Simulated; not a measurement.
HgTe under a change: uniaxial strain ε_zz = +1.50 %

Start from HgTe in the zinc blende structure (space group F-43m, No. 216; a = 6.435 Å). Axes: x, y, z lie along the cube axes.

Modification: uniaxial strain ε_zz = +1.50 %, all other strain components held at zero, atoms relaxed at fixed cell.

Calculations: LDA, no spin-orbit coupling. k-mesh 9×9×9 (Γ-centred); smearing 0.05 eV (Fermi–Dirac).

```csv
quantity,base,changed,shift
volume per atom,33.31 Å³,33.81 Å³,+0.50 Å³
space group,F-43m (No. 216),I-4m2 (No. 119),–
shortest interatomic distance,2.786 Å,2.800 Å,+0.014 Å
energy relative to the base (free energy F),0 meV/atom,+1.3 meV/atom,+1.3 meV/atom
"pressure (mean of the normal stresses, compression positive)",0.0 GPa,-0.7 GPa,-0.7 GPa
band gap,zero,zero,–
"stress (xx, yy, zz, yz, xz, xy; compression positive) (rough)",–,"(-0.6, -0.6, -0.9, 0.0, 0.0, 0.0) GPa",–
```

Final structure:

```
HgTe
1.0
    0.00000     3.21750     3.26576
    3.21750     0.00000     3.26576
    3.21750     3.21750     0.00000
Hg Te
1 1
Direct
  0.00000   0.00000   0.00000
  0.25000   0.25000   0.25000
```

Cost of the whole job for the changed cell (relaxation, final SCF and bands): around 28 core-seconds (rough).

The mesh was chosen for an insulator and is coarse for the gapless case. Without a gap, meshes like the base's 9×9×9 leave anisotropic stresses uncertain by several tenths of a GPa, and small strain energies with them. Spin-orbit coupling, missing from the scalar runs, can matter with Hg and Te. Stability against distortions was not tested. The final runs are not spin-polarised. The zero gap of unstrained HgTe is a property of the material, a semimetal with inverted band order.
